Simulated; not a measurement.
**Response to strain and stress in SiO2**

Base system: SiO₂ (space group P4_2/nmc, No. 137; a = 2.8362 Å, c = 9.6906 Å), a hypothetical layered structure: sheets of corner-sharing SiO₄ tetrahedra stacked along c, with no Si–O bonds between sheets. Axes: x, y, z lie along a, b, c of the conventional cell.

Atoms relax in every strained cell; under biaxial strain the out-of-plane vector relaxes, under stress the whole cell.

Calculations: Kohn–Sham DFT with the PBE functional and no dispersion correction (so the spacing between sheets is poorly determined), run with PAW and 420 eV plane waves, without spin-orbit coupling.

Candidates:
(a) biaxial strain +2.88 %, plane normal [001]
(b) uniaxial strain ε_zz = +1.57 %
(c) isotropic strain +5.84 %
(d) isotropic strain +3.03 %

Before the change:

Band gap: 5.04 eV

Q: Order them by band gap, lowest first.

A: (c) isotropic strain +5.84 % (3.94 eV), (a) biaxial strain +2.88 %, plane normal [001] (4.46 eV), (d) isotropic strain +3.03 % (4.48 eV), (b) uniaxial strain ε_zz = +1.57 % (5.05 eV). (a) and (d) are practically tied: their order is too close to be meaningful.

Relaxations can't break the symmetry they start with, and stability was not tested. The cell may lie outside the range where this phase exists. SiO2 in this structure type is a model phase that may not exist.
